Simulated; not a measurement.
Subject: the strain energy of Ti2O3, cell A over cell B. The value is E(A) − E(B), in meV per atom.

A: Ti2O3 (corundum, R-3c), 30 atoms in the cell, strained: lattice held at the given values; metallic (partly filled levels) with PBE; spin state with PBE: run without spin, k-point mesh 7×7×2 on the run's own vectors.
```yaml
crystal:
  lattice:
    - [5.07429, 0.00000, 0.00000]
    - [-2.53714, 4.39446, 0.00000]
    - [0.00000, 0.00000, 13.95429]
  atoms:
    - { symbol: Ti, position: [0.66667, 0.33333, 0.17873] }
    - { symbol: Ti, position: [0.66667, 0.33333, 0.48794] }
    - { symbol: Ti, position: [0.33333, 0.66667, 0.32127] }
    - { symbol: Ti, position: [0.00000, 0.00000, 0.34539] }
    - { symbol: O, position: [0.64626, 0.66667, 0.41667] }
    - { symbol: O, position: [0.68707, 0.00000, 0.25000] }
    - { symbol: O, position: [0.33333, 0.97959, 0.41667] }
    - { symbol: O, position: [0.00000, 0.68707, 0.25000] }
    - { symbol: O, position: [0.02041, 0.35374, 0.41667] }
    - { symbol: O, position: [0.31293, 0.31293, 0.25000] }
    - { symbol: Ti, position: [0.33333, 0.66667, 0.51206] }
    - { symbol: Ti, position: [0.33333, 0.66667, 0.82127] }
    - { symbol: Ti, position: [0.00000, 0.00000, 0.65461] }
    - { symbol: Ti, position: [0.66667, 0.33333, 0.67873] }
    - { symbol: O, position: [0.31293, 0.00000, 0.75000] }
    - { symbol: O, position: [0.35374, 0.33333, 0.58333] }
    - { symbol: O, position: [0.00000, 0.31293, 0.75000] }
    - { symbol: O, position: [0.66667, 0.02041, 0.58333] }
    - { symbol: O, position: [0.68707, 0.68707, 0.75000] }
    - { symbol: O, position: [0.97959, 0.64626, 0.58333] }
    - { symbol: Ti, position: [0.00000, 0.00000, 0.84539] }
    - { symbol: Ti, position: [0.00000, 0.00000, 0.15461] }
    - { symbol: Ti, position: [0.66667, 0.33333, 0.98794] }
    - { symbol: Ti, position: [0.33333, 0.66667, 0.01206] }
    - { symbol: O, position: [0.97959, 0.33333, 0.08333] }
    - { symbol: O, position: [0.02041, 0.66667, 0.91667] }
    - { symbol: O, position: [0.66667, 0.64626, 0.08333] }
    - { symbol: O, position: [0.33333, 0.35374, 0.91667] }
    - { symbol: O, position: [0.35374, 0.02041, 0.08333] }
    - { symbol: O, position: [0.64626, 0.97959, 0.91667] }
```

B: Ti2O3 (corundum, R-3c), 30 atoms in the cell, strained: lattice held at the given values; metallic (partly filled levels) with PBE; spin state with PBE: run without spin, k-point mesh 7×7×2 on the run's own vectors.
```yaml
crystal:
  lattice:
    - [5.14381, 0.00000, 0.00000]
    - [-2.57190, 4.45467, 0.00000]
    - [0.00000, 0.00000, 13.57965]
  atoms:
    - { symbol: Ti, position: [0.66667, 0.33333, 0.17949] }
    - { symbol: Ti, position: [0.66667, 0.33333, 0.48717] }
    - { symbol: Ti, position: [0.33333, 0.66667, 0.32051] }
    - { symbol: Ti, position: [0.00000, 0.00000, 0.34616] }
    - { symbol: O, position: [0.64624, 0.66667, 0.41667] }
    - { symbol: O, position: [0.68709, 0.00000, 0.25000] }
    - { symbol: O, position: [0.33333, 0.97958, 0.41667] }
    - { symbol: O, position: [0.00000, 0.68709, 0.25000] }
    - { symbol: O, position: [0.02042, 0.35376, 0.41667] }
    - { symbol: O, position: [0.31291, 0.31291, 0.25000] }
    - { symbol: Ti, position: [0.33333, 0.66667, 0.51283] }
    - { symbol: Ti, position: [0.33333, 0.66667, 0.82051] }
    - { symbol: Ti, position: [0.00000, 0.00000, 0.65384] }
    - { symbol: Ti, position: [0.66667, 0.33333, 0.67949] }
    - { symbol: O, position: [0.31291, 0.00000, 0.75000] }
    - { symbol: O, position: [0.35376, 0.33333, 0.58333] }
    - { symbol: O, position: [0.00000, 0.31291, 0.75000] }
    - { symbol: O, position: [0.66667, 0.02042, 0.58333] }
    - { symbol: O, position: [0.68709, 0.68709, 0.75000] }
    - { symbol: O, position: [0.97958, 0.64624, 0.58333] }
    - { symbol: Ti, position: [0.00000, 0.00000, 0.84616] }
    - { symbol: Ti, position: [0.00000, 0.00000, 0.15384] }
    - { symbol: Ti, position: [0.66667, 0.33333, 0.98717] }
    - { symbol: Ti, position: [0.33333, 0.66667, 0.01283] }
    - { symbol: O, position: [0.97958, 0.33333, 0.08333] }
    - { symbol: O, position: [0.02042, 0.66667, 0.91667] }
    - { symbol: O, position: [0.66667, 0.64624, 0.08333] }
    - { symbol: O, position: [0.33333, 0.35376, 0.91667] }
    - { symbol: O, position: [0.35376, 0.02042, 0.08333] }
    - { symbol: O, position: [0.64624, 0.97958, 0.91667] }
```

All numbers come from an electronic-structure code, plane waves with PAW, the program's default PAW set, cutoff 420 eV, 500 eV for r2SCAN. The structures are at rest with PBE, within the held lattices; other levels are single points on them. Neutral cells; Fermi-Dirac smearing of at most 0.05 eV in the solids, energies taken to zero width. The lattices are those relaxed with PBE or held as stated, so at other levels the solids can be strained, which adds to the spread. Larger cells are relaxed from a start prepared with the learned potential CHGNet till forces fall under 0.03 eV/Å, which some starts already meet. A dispersion term (D3(BJ), or D4 for r2SCAN) was computed beside these levels and is taken off wherever the name lacks it. The PAW files were made for PBE and serve at the other functionals too. Space groups of crystals are read within 0.01 Å. Nuclei at rest; no vibrational terms. No structure search was made; lower ones may exist.

Levels: PBE, PBE+D3(BJ), LDA, PBEsol, r2SCAN, r2SCAN+D4.

Say for each level which of the two is the more stable.

Ti2O3 (corundum, R-3c) (A): PBE (-5), PBE+D3(BJ) (-5), LDA (-7), PBEsol (-6); too close to call: r2SCAN (-1), r2SCAN+D4 (-1) (values in meV/atom; within 4 meV/atom of zero counts as too close to call). The levels shown span 6 meV/atom, from LDA (-7) to r2SCAN (-1).
